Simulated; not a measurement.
Consider LiF in the rock salt structure (space group Fm-3m, No. 225; a = 4.0682 Å).

(Cell as relaxed with PBE.)

Levels (PAW): PBE (420 eV, no spin-orbit coupling); PBEsol (420 eV, scalar-relativistic without spin-orbit coupling).

Each level relaxes its own structure.

| base | PBE | PBEsol |
|---|---|---|
| volume per atom | 8.42 Å³ | 8.05 Å³ |
| lattice parameter a | 406.8 pm | 400.8 pm |
| band gap | 8.83 eV | 9.05 eV |

The change: electrons 2.0×10^21 cm⁻³, on a uniform background at fixed cell.

| quantity | PBE | PBEsol |
|---|---|---|
| gap between the host's bands | 8.76 eV | (withheld) |
| Fermi level relative to the doped band's edge (positive inside the band; to 0.05 eV) | +0.60 eV | (withheld) |
| gap character | direct at Γ | (withheld) |
| shift of the gap caused by the change | -0.06 eV | (withheld) |

Q: Given the PBE results, estimate those of PBEsol.

A: 
- gap between the host's bands, PBEsol: 8.99 eV
- Fermi level relative to the doped band's edge (positive inside the band; to 0.05 eV), PBEsol: +0.60 eV
- gap character, PBEsol: direct at Γ
- shift of the gap caused by the change, PBEsol: -0.06 eV

PBE's gap between the host's bands lies 0.23 eV below PBEsol's; the two agree on the Fermi level from band edge, gap character and shift of the gap caused by the change. Neither level is exact; PBEsol is the comparison here, not a measurement.

Charged cell with a jellium background: band edges are those of the host's band count, energies are not comparable with the neutral cell, and many-body gap narrowing is missing. No phonon test of stability was made.
